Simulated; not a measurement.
```
Pb
1.0
    3.56318     0.00000     0.00000
   -1.78159     3.08580     0.00000
    0.00000     0.00000    17.46378
Pb
6
Direct
  0.00000   0.00000   0.00000
  0.66667   0.33333   0.16795
  0.33333   0.66667   0.33205
  0.00000   0.00000   0.50000
  0.33333   0.66667   0.66795
  0.66667   0.33333   0.83205
```

Method: PBE (plane waves to 420 eV, PAW). Spin–orbit coupling is left out; it is strong in lead and may change small energy differences between stackings. Its k-point mesh 27×27×8, Fermi–Dirac width 0.1 eV.

Q: Which polytype is this, and how does it compare with the cubic form?

A: Pb 6H (hcchcc), stacking ACBABC, hexagonality 33 %, space group P6_3/mmc (a stacking that need not occur in nature); +4 meV/atom against 3C, layer spacing over a = 0.8169 (ideal 0.8165).
